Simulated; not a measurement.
Where the default PAW files enter, the runs use the earlier of the program's two default sets.

Here is the system:

```
CELL_PARAMETERS angstrom
      2.90520     0.00000     0.00000
      0.00000    13.17145     0.00000
      0.00000     6.58572     3.80227
ATOMIC_POSITIONS crystal
  Si 0.25000 0.76892 0.05603
  Si 0.75000 0.23108 0.94397
  Si 0.75000 0.59387 0.63721
  Si 0.25000 0.40613 0.36279
  Si 0.25000 0.82495 0.58118
  Si 0.75000 0.17505 0.41882
  N  0.25000 0.66667 0.00000
  N  0.75000 0.33333 0.00000
  N  0.25000 0.03081 0.63904
  N  0.75000 0.96919 0.36096
  N  0.75000 0.70066 0.26853
  N  0.25000 0.29934 0.73147
  N  0.25000 0.66985 0.62949
  N  0.75000 0.33015 0.37051
```

Space group of this cell: P6_3/m. The cell is taken as given.

Method: r2SCAN (plane waves, PAW).

The current runs along the normal of the first two printed vectors; no spin-orbit coupling. Scaled by the factor s: both lengths across the current (ions clamped). κ is the smallest value on the mesh across the current, read at the grid energy near mid-gap: 2.625, 2.415 and 2.31 eV above the valence top at s = 0.98, 1.00 and 1.02, for gaps of 5.34, 5.00 and 4.67 eV. The meshes follow the cell: 10×6×8 and 10×4 across at s = 0.98, 10×8×8 and 10×4 across at s = 1.00, 10×6×8 and 10×4 across at s = 1.02.

| s | mean pressure (GPa) | slowest mid-gap decay constant κ (1/Å) |
|---|---|---|
| 0.98 | 11.8 | ? |
| 1.00 | 0.1 | 0.392 |
| 1.02 | -9.6 | 0.374 |

Problem. Take the slope of the slowest mid-gap decay constant κ against ln s from the two given rows, extrapolate to s = 0.98, and say what the run there gives.

Solution. Slope = (0.374 − 0.392) / ln 1.02 = -0.909 1/Å. The line gives 0.392 + (-0.909) × ln 0.98 = 0.410 1/Å. The run gives 0.398 1/Å, 0.012 1/Å under the line, 67 % of the predicted step. The slowest state isn't at the same wavevector throughout: at s = 1.02 it sits at the zone centre, while at s = 1.00 and 0.98 the zone centre has 0.394 and 0.408 1/Å and another wavevector decays more slowly. The switch thus lies between the two given rows, so their slope mixes two different states and needn't hold for either. The coarse energy grid and the few wavevectors across the current may also account for part of so small a miss.
